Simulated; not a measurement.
## RuSi: biaxial strain −1.97 %, plane normal [111], relaxed out of plane

The reference is RuSi (space group P2_13, No. 198; a = 4.705 Å). Axes: x, y, z lie along the cube axes.

Now apply this change: biaxial strain −1.97 %, plane normal [111], relaxed out of plane (Cartesian); in-plane vectors clamped, the third vector and the atoms free.

Computed with r2SCAN (plane waves to 500 eV, PAW, no spin-orbit coupling). Γ-centred 10×10×10 mesh, Fermi–Dirac width 0.05 eV.

The volume per atom falls by 0.35 Å³, from 13.02 Å³ to 12.67 Å³ and the space group goes from P2_13 (No. 198) to R3 (No. 146). The shortest interatomic distance shrinks by 0.021 Å (2.378 Å → 2.357 Å) and the energy increases by 15 meV/atom. The pressure (mean of the normal stresses, compression positive) goes from zero to 6.61 GPa and the band gap drops by 0.04 eV to 0.27 eV (uncertain: the edges found look like a band crossing or inverted bands; the changed cell). The out-of-plane strain comes out as +1.27 % and the ratio −ε⊥/ε∥ comes out as 0.64. The mean in-plane stress (compression positive) comes out as +9.9 GPa.

Stability against distortions was not tested. A zero or small gap of RuSi under biaxial strain −1.97 %, plane normal [111], relaxed out of plane can be the functional's error rather than a property of the material.

The program is an electronic-structure code.
